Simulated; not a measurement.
Levels about the gap of amorphous Ge₂₄N₃₂ (56 atoms in a cell of 815 Å³, 4.47 g/cm³; zone centre alone, so wide bands show as single levels with stretches between that a denser mesh fills), at the geometry that PBE relaxed, where it gives -0.3 GPa on a denser mesh. Exact exchange is cut at the faces of this small cell, which leaves a finite-size error. The participation number counts the atoms over which a state spreads; weights are charges in smoothed Voronoi cells. The levels come from a single point, so bond lengths are those of that geometry. Method of the levels: HSE06, scalar-relativistic without spin-orbit coupling. Sampling: the zone centre alone; Fermi-Dirac width 0.01 eV; collinear spin, started from moments on atoms (at the end a net moment of 0.0 μB, with unpaired spins of both signs, a broken-symmetry state; no other order was tried). The spacing between the highest filled and lowest empty level is a value of this cell at the zone centre alone.

It comes from a melt-quench run on a machine-learned potential (CHGNet), relaxed afterwards by DFT. N atoms were pushed apart under 1.9 Å during the dynamics, to hinder bonds among them. The hot cell started wider than the set density and was brought back towards it in steps. It is the lowest in DFT energy of 2 quenches. It is a model cell: composition and starting density were chosen by hand, and all elements were melted together. No dispersion term was used. A short ab initio anneal came between quench and relaxation. Its density started from a set value of 4.56 and ended at 4.47 g/cm³. The simulated quench (nominally 69 K/ps over its main leg) is rapid and tends to freeze in more defects than a deposited or slowly cooled glass has. A cell of this size samples the disorder only roughly. The volume was free in the relaxation, at fixed shape. Stress components on the final sampling reach 1.6 GPa. On a 2×2×2 Γ-centred mesh force components of up to 0.37 eV/Å stay, since the relaxation ran on the zone centre alone.

```json
[
 {"E - E(highest filled), eV": "-1.18", "filling": "filled", "spin": "up", "participation number": "18.7", "largest on": "N, 3 neighbours", "weight N": "0.78", "weight Ge": "0.22"},
 {"E - E(highest filled), eV": "-0.77", "filling": "filled", "spin": "up", "participation number": "13.2", "largest on": "Ge, 3 neighbours", "weight N": "0.62", "weight Ge": "0.38"},
 {"E - E(highest filled), eV": "-0.75", "filling": "filled", "spin": "dn", "participation number": "10.3", "largest on": "Ge, 3 neighbours", "weight N": "0.57", "weight Ge": "0.43"},
 {"E - E(highest filled), eV": "-0.64", "filling": "filled", "spin": "up", "participation number": "16.5", "largest on": "Ge, 3 neighbours", "weight N": "0.61", "weight Ge": "0.39"},
 {"E - E(highest filled), eV": "-0.61", "filling": "filled", "spin": "dn", "participation number": "19.6", "largest on": "N, 3 neighbours", "weight N": "0.60", "weight Ge": "0.40"},
 {"E - E(highest filled), eV": "0.00", "filling": "filled", "spin": "up", "participation number": "9.9", "largest on": "N, 2 neighbours", "weight N": "0.64", "weight Ge": "0.36"},
 {"E - E(highest filled), eV": "0.00", "filling": "filled", "spin": "dn", "participation number": "9.8", "largest on": "Ge, 3 neighbours", "weight N": "0.57", "weight Ge": "0.43"},
 {"E - E(highest filled), eV": "1.06", "filling": "empty", "spin": "up", "participation number": "14.1", "largest on": "Ge, 4 neighbours", "weight N": "0.46", "weight Ge": "0.54"},
 {"E - E(highest filled), eV": "1.22", "filling": "empty", "spin": "dn", "participation number": "12.4", "largest on": "Ge, 4 neighbours", "weight N": "0.48", "weight Ge": "0.52"},
 {"E - E(highest filled), eV": "1.82", "filling": "empty", "spin": "up", "participation number": "26.0", "largest on": "N, 3 neighbours", "weight N": "0.61", "weight Ge": "0.39"},
 {"E - E(highest filled), eV": "1.86", "filling": "empty", "spin": "dn", "participation number": "4.4", "largest on": "N, 2 neighbours", "weight N": "0.83", "weight Ge": "0.17"},
 {"E - E(highest filled), eV": "1.87", "filling": "empty", "spin": "up", "participation number": "3.5", "largest on": "N, 2 neighbours", "weight N": "0.87", "weight Ge": "0.13"},
 {"E - E(highest filled), eV": "1.99", "filling": "empty", "spin": "dn", "participation number": "25.2", "largest on": "Ge, 4 neighbours", "weight N": "0.57", "weight Ge": "0.43"},
 {"E - E(highest filled), eV": "2.14", "filling": "empty", "spin": "up", "participation number": "25.0", "largest on": "Ge, 4 neighbours", "weight N": "0.53", "weight Ge": "0.47"}
]
```

Most localised among these is the empty level at +1.87 eV, on a N atom, which has 2 neighbours (N 1.20 Å, Ge 2.13 Å).
